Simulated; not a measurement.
**CdTe: response to strain**

Take CdTe in the zinc blende structure (space group F-43m, No. 216) as the base.

```
CELL_PARAMETERS angstrom
      0.00000     3.20432     3.20432
      3.20432     0.00000     3.20432
      3.20432     3.20432     0.00000
ATOMIC_POSITIONS crystal
  Cd 0.00000 0.00000 0.00000
  Te 0.25000 0.25000 0.25000
```

Cartesian axes are those of the cell as printed.

Strains are applied to the cell and any free atomic positions relax; under biaxial strain the out-of-plane vector relaxes too.

Calculations: LDA (PAW; 420 eV plane waves; without spin-orbit coupling).

Candidates:
(a) biaxial strain −1.50 %, plane normal [001], relaxed out of plane
(b) biaxial strain +3.00 %, plane normal [001], relaxed out of plane
(c) biaxial strain −2.50 %, plane normal [001], relaxed out of plane
(d) biaxial strain −0.50 %, plane normal [001], relaxed out of plane
(e) biaxial strain +0.50 %, plane normal [001], relaxed out of plane

**Question.** Order them by out-of-plane strain, lowest first.

**Answer.** (b) biaxial strain +3.00 %, plane normal [001], relaxed out of plane (-4.24 %), (e) biaxial strain +0.50 %, plane normal [001], relaxed out of plane (-0.68 %), (d) biaxial strain −0.50 %, plane normal [001], relaxed out of plane (+0.70 %), (a) biaxial strain −1.50 %, plane normal [001], relaxed out of plane (+2.03 %), (c) biaxial strain −2.50 %, plane normal [001], relaxed out of plane (+3.37 %)

Whether these cells are dynamically stable was not tested.
